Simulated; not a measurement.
## ZnSiP2: stress against strain

ZnSiP2 (chalcopyrite, I-42d, 18.707 Å³/atom and stress up to 0.01 GPa in the relaxed cell, c along z) under a strain ε along c (axis z), the other axes held. PBEsol in a plane-wave DFT program (PAW, default set), 420 eV, 9×9×9 Γ-centred mesh, Fermi-Dirac smearing 0.05 eV; ions are relaxed, or left where forces stay under 0.02 eV/Å, within the symmetry of each cell. Stress is positive for a compressed cell.

Here s stands for strain and y for stress zz.

| strain (%) | stress zz (GPa) |
|---|---|
| -3.00 | ? |
| -1.50 | 2.17 |
| -0.75 | 1.08 |
| 0.00 | 0.00 |
| 0.75 | -1.06 |
| 1.50 | -2.10 |

The 5 complete rows are fitted with a straight line, y against s. Means: s 0, y 0.018. About the means, the sum of products is -8.0100 and the sum of squares of s is 5.6250; the slope is their ratio. Least squares gives y = 0.018 - 1.4240·s. Residuals (row less fit): 0.016, -0.006, -0.018, -0.010, 0.018; standard error 0.019 (degrees of freedom: 3). The slope gives the elastic constant C33 = 142.4 ± 0.8 GPa (± standard error of the fit, which holds the terms cut off).

Q: Estimate the missing y (s = -3.00); what did the run itself give?

A: y = 0.018 - 1.4240 × (-3.00) = 4.290 GPa. The calculation gives 4.40 GPa, 0.110 GPa above the prediction (1.7 % of the range of y in the table). The row lies outside the fitted rows, so this is an extrapolation. From the scatter of the fitted rows alone, a prediction at this place has a standard error of 0.031 GPa, so the miss is 3.5 times that.

A polynomial of degree 2 through the 8 other runs of the series gives 4.40 there, so most of the miss is curvature that the fit leaves out. Rows are the converged runs of the series near zero and its far end; series whose fitted rows scatter by over a few per cent of the range, as at a crossing or softening among them, aren't shown in this form, nor equations of state whose B0' disagrees with the runs' pressures. Most that stay on the fit to the last digits aren't either.
